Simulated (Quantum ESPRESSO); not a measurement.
Worked example: self-consistent single point of Mg (P-3m1, 2 atoms in the cell) in Quantum ESPRESSO.

Method: LDA (PZ), GBRV 1.5 ultrasoft (LDA) pseudopotentials (plane waves; Quantum ESPRESSO).

The change in words: lattice scaled by 0.98; K_POINTS: automatic 8 8 5 0 0 0 → automatic 21 21 11 0 0 0. Reference geometry:
```
CELL_PARAMETERS angstrom
      3.20037     0.00000     0.00000
     -1.60018     2.77160     0.00000
      0.00000     0.00000     5.19437
ATOMIC_POSITIONS crystal
  Mg 0.33333 0.66667 0.25963
  Mg 0.66667 0.33333 0.75000
```

Reference input (self-consistent single point, DFT, LDA (PZ), plane waves, GBRV 1.5 ultrasoft (LDA) pseudopotentials): ecutwfc = 40 Ry; ecutrho = 200 Ry; occupations = smearing; smearing = fd; degauss = 0.0073499 Ry; potentials = {Mg: mg_lda_v1.4.uspp.F.UPF}; K_POINTS = automatic 8 8 5 0 0 0; conv_thr = 1e-11 Ry; mixing_beta = 0.7. This run's input differs from it in these lines:

```diff
@@ -10,4 +10,4 @@
     ibrav = 4,
-    celldm(1) = 6.04782310,
-    celldm(3) = 1.6230528780,
+    celldm(1) = 5.92686612,
+    celldm(3) = 1.6230531488,
     nat = 2,
@@ -27,6 +27,6 @@
 ATOMIC_POSITIONS angstrom
-Mg    0.00000000    1.84773457    1.34859351
-Mg    1.60018508    0.92386729    3.89577750
+Mg    0.00000000    1.81077972    1.32162174
+Mg    1.56818124    0.90538986    3.81786225
 K_POINTS automatic
-8 8 5  0 0 0
+21 21 11  0 0 0
```

The program printed (abridged):

```
     Self-consistent Calculation

     iteration #  1     ecut=    40.00 Ry     beta= 0.70

     total energy              =    -250.05699415 Ry
     estimated scf accuracy    <       0.29084322 Ry

     iteration #  2     ecut=    40.00 Ry     beta= 0.70

     total energy              =    -250.12423847 Ry
     estimated scf accuracy    <       0.00978144 Ry

     iteration #  3     ecut=    40.00 Ry     beta= 0.70

     total energy              =    -250.12484211 Ry
     estimated scf accuracy    <       0.00044861 Ry

   [... 4 blocks of this kind left out ...]

     iteration #  8     ecut=    40.00 Ry     beta= 0.70

     total energy              =    -250.12485865 Ry
     estimated scf accuracy    <          6.4E-10 Ry

     iteration #  9     ecut=    40.00 Ry     beta= 0.70
     End of self-consistent calculation

     Number of k-points >= 100: set verbosity='high' to print the bands.

     the Fermi energy is     5.6800 ev

!    total energy              =    -250.12485865 Ry
     estimated scf accuracy    <          3.8E-13 Ry
     smearing contrib. (-TS)   =      -0.00189212 Ry
     internal energy E=F+TS    =    -250.12296653 Ry

     convergence has been achieved in   9 iterations

     Forces acting on atoms (cartesian axes, Ry/au):

     atom    1 type  1   force =     0.00000000   -0.00000000   -0.00558405
     atom    2 type  1   force =     0.00000000    0.00000000    0.00558405

     Total force =     0.007897     Total SCF correction =     0.000003

          total   stress  (Ry/bohr**3)                   (kbar)     P=       -0.51
  -0.00000650   0.00000000   0.00000000           -0.96        0.00        0.00
   0.00000000  -0.00000650  -0.00000000            0.00       -0.96       -0.00
   0.00000000  -0.00000000   0.00000256            0.00       -0.00        0.38

   JOB DONE.
```

The run converged in 9 iterations. Against the reference run the free energy goes up by 1.8 meV/atom, the pressure goes from -2.18 to -0.05 GPa and the largest force goes from 0.114 to 0.144 eV/Å. The cell and the k-mesh changed together, so these differences are not the effect of compression alone. With negative pressure in both runs, shrinking the cell should lower the energy; that it rises instead points to numerical error, such as that of the coarse 8 8 5 mesh.

The starting cell has typed, rounded lattice constants, without a prior relaxation at this level. Its lattice was rescaled by up to half a per cent. One atom was moved a little off its site on purpose. For this run, on top of that: lattice scaled by 0.98.

Cost on one core of a shared machine: roughly 70 s.
